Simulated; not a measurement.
Related cells compared by their band gap.

Cell A: SnC (zinc blende, F-43m), 2 atoms in the cell; this is a structure built by hand that this text hasn't matched to a measured one, k-point mesh 12×12×12 on the run's own vectors.
```yaml
crystal:
  lattice:
    - [0.00000, 2.54354, 2.54354]
    - [2.54354, 0.00000, 2.54354]
    - [2.54354, 2.54354, 0.00000]
  atoms:
    - { symbol: Sn, position: [0.00000, 0.00000, 0.00000] }
    - { symbol: C, position: [0.25000, 0.25000, 0.25000] }
```

Cell B: SnC (wurtzite, P6₃mc), 4 atoms in the cell; this is a structure built by hand that this text hasn't matched to a measured one, k-point mesh 12×12×6 on the run's own vectors.
```
CELL_PARAMETERS angstrom
      3.59128     0.00000     0.00000
     -1.79564     3.11014     0.00000
      0.00000     0.00000     5.87960
ATOMIC_POSITIONS crystal
  Sn 0.33333 0.66667 0.00031
  C  0.66667 0.33333 0.12469
  Sn 0.66667 0.33333 0.50031
  C  0.33333 0.66667 0.62469
```

All numbers come from an electronic-structure code, plane waves with PAW, the program's default PAW set, cutoff 420 eV. The structures are at rest with PBE; other levels are single points on them. HSE06 runs on coarser k-point meshes, which give the PBE gaps of the finer ones within 0.03 eV. Neutral cells; Fermi-Dirac smearing of at most 0.05 eV in the solids, energies taken to zero width. The lattices are those relaxed with PBE, so at other levels the solids can be strained, which adds to the spread. Spin-orbit coupling is left out. A dispersion term ran beside these levels; it doesn't touch the electrons. Gaps are highest filled to lowest empty Kohn-Sham level on the run's k-point mesh, states of defects and surfaces included; edges off the mesh make the true gap smaller, and under 0.08 eV counts as none.

Q: Predict the band gap (eV) of each cell with PBE.

A: 
```tsv
system	PBE
A	0.62 (direct)
B	0.80 (direct)
```

With PBE the value of B exceeds that of A by 0.18 eV.

Q: And at the other levels?

A: 
```json
[
 {"cell": "A", "HSE06": "1.40"},
 {"cell": "B", "HSE06": "1.60"}
]
```

With HSE06 the value of B exceeds that of A by 0.2 eV.
